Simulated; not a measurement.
**ZnCu2SnSe4: response to strain**

Base system: ZnCu₂SnSe₄ (space group I-4, No. 82; a = 5.6582 Å, c = 11.3179 Å). Axes: x, y, z lie along a, b, c of the conventional cell.

Strains are applied to the cell and any free atomic positions relax; under biaxial strain the out-of-plane vector relaxes too.

All numbers come from PBEsol, PAW, 420 eV (spin-orbit coupling left out).

Notes on the quantities. pressure: mean of the normal stresses, compression positive; energy relative to the base: free energy F.

```tsv
case	volume per atom	pressure	energy relative to the base	space group
base	22.65 Å³	0.0 GPa	0 meV/atom	I-4 (No. 82)
biaxial strain −1.08 %, plane normal [001], relaxed out of plane	(withheld)	(withheld)	(withheld)	I-4 (No. 82)
biaxial strain +0.45 %, plane normal [001], relaxed out of plane	22.72 Å³	-0.2 GPa	+0.2 meV/atom	I-4 (No. 82)
isotropic strain +1.37 %	23.59 Å³	-2.4 GPa	+7.5 meV/atom	I-4 (No. 82)
tensor shear ε_xy = +2.94 %	22.63 Å³	0.0 GPa	+8.8 meV/atom	C2 (No. 5)
```

What belongs in the blanks?


- biaxial strain −1.08 %, plane normal [001], relaxed out of plane, volume per atom: 22.46 Å³
- biaxial strain −1.08 %, plane normal [001], relaxed out of plane, pressure: 0.5 GPa
- biaxial strain −1.08 %, plane normal [001], relaxed out of plane, energy relative to the base: +1.2 meV/atom

The mesh was chosen for an insulator and is coarse for the gapless case. No phonon test of stability was made. All final runs are without spin polarisation.
